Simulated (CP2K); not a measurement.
Band structure of NiSb (P1, 4 atoms in the cell).

```yaml
crystal:
  lattice:
    - [3.92967, 0.00000, 0.00000]
    - [-1.96484, 3.40319, 0.00000]
    - [0.00000, 0.00000, 5.11619]
  atoms:
    - { symbol: Ni, position: [0.99389, 0.99685, 0.00155] }
    - { symbol: Ni, position: [0.99827, 0.00155, 0.50396] }
    - { symbol: Sb, position: [0.34159, 0.66761, 0.24963] }
    - { symbol: Sb, position: [0.66625, 0.33399, 0.74485] }
```

Method of the run: PBE, GPW, DZVP-MOLOPT-SR-GTH basis, GTH-PBE potentials (GTH_POTENTIALS) (CP2K).

Settings: CUTOFF = 600 Ry; REL_CUTOFF = 50 Ry; SMEAR/METHOD = GAUSSIAN; SIGMA = 0.272 eV; KPOINTS/SCHEME = MONKHORST-PACK 5 5 4; GAMMA_CENTERED = T; XC_FUNCTIONAL = PBE; Ni/BASIS_SET = DZVP-MOLOPT-SR-GTH; Ni/POTENTIAL = GTH-PBE-q18; Sb/BASIS_SET = DZVP-MOLOPT-SR-GTH; Sb/POTENTIAL = GTH-PBE-q5; METHOD = GPW; EPS_DEFAULT = 1e-10; EXTRAPOLATION = USE_GUESS.

The starting cell comes from a database of computed structures (which also holds hypothetical and non-ambient phases and stackings), without a prior relaxation at this level. Its atoms were displaced at random from the sites of space group no. 194. Spin-orbit coupling is off. Spin polarisation is off. Values carry the incompleteness of an atom-centred basis.

Levels in eV from the Fermi level, bands 20 to 25:
```json
[
 {"point": "Γ", "20": "-1.30", "21": "-0.03", "22": "0.43", "23": "0.59", "24": "2.41", "25": "2.49"},
 {"point": "M", "20": "-1.83", "21": "-1.59", "22": "-1.38", "23": "-1.31", "24": "-0.34", "25": "1.16"},
 {"point": "K", "20": "-1.62", "21": "-1.36", "22": "-1.34", "23": "-0.68", "24": "-0.61", "25": "0.64"},
 {"point": "A", "20": "-2.07", "21": "0.20", "22": "0.24", "23": "2.06", "24": "2.09", "25": "2.10"},
 {"point": "L", "20": "-1.87", "21": "-1.82", "22": "-1.78", "23": "0.12", "24": "0.21", "25": "1.63"},
 {"point": "H", "20": "-1.97", "21": "-1.41", "22": "-1.39", "23": "-1.28", "24": "-1.26", "25": "4.23"}
]
```

Bands cross the Fermi level along this path, so the cell is metallic at this level.

Higher empty bands are left out: an atom-centred basis made for the valence describes them poorly.
